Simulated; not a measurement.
## Electron-phonon data for V2AlC (P6_3/mmc)

Here is the system:

```
CELL_PARAMETERS angstrom
      2.87823     0.00000     0.00000
     -1.43912     2.49262     0.00000
      0.00000     0.00000    13.02248
ATOMIC_POSITIONS crystal
  Al 0.33333 0.66667 0.25000
  Al 0.66667 0.33333 0.75000
  V  0.33333 0.66667 0.58523
  V  0.66667 0.33333 0.41477
  V  0.66667 0.33333 0.08523
  V  0.33333 0.66667 0.91477
  C  0.00000 0.00000 0.00000
  C  0.00000 0.00000 0.50000
```

Method: PBEsol, DFPT electron-phonon coupling, linearised Boltzmann equation (plane waves, PAW, scalar-relativistic). How the cell was made: relaxed with this functional, without spin-orbit coupling.

```yaml
resistivity at 300 K: 12.3 (x), 12.3 (y), 49 (z) μΩ·cm
resistivity at 77 K: 0.44 (x), 0.44 (y), 1.96 (z) μΩ·cm
electron mean free path at 300 K (weighted by the current that each state carries): 8.6 (x), 8.6 (y), 7.0 (z) nm
drude_plasma_energy: 4.6 (x), 4.6 (y), 2.3 (z) eV
```

A metal at this level (no band gap). Only scattering by harmonic phonons is included (no impurities, grain boundaries, electron-electron scattering or thermal expansion). Spin-orbit coupling is left out. Halving the electron mesh (32x32x8) moves the resistivity by up to 7 % at 300 K, the mean free path by up to 8 %. Smearing 0.20 eV; phonons on a 6x6x1 q mesh, which this run doesn't test and which matters most at low temperature.

V2AlC (P6_3/mmc) is a known MAX phase; the cell here is a computed one. Treated as nonmagnetic (a ferromagnetic start lost its moment, other orders weren't tried): V2AlC (P6_3/mmc).
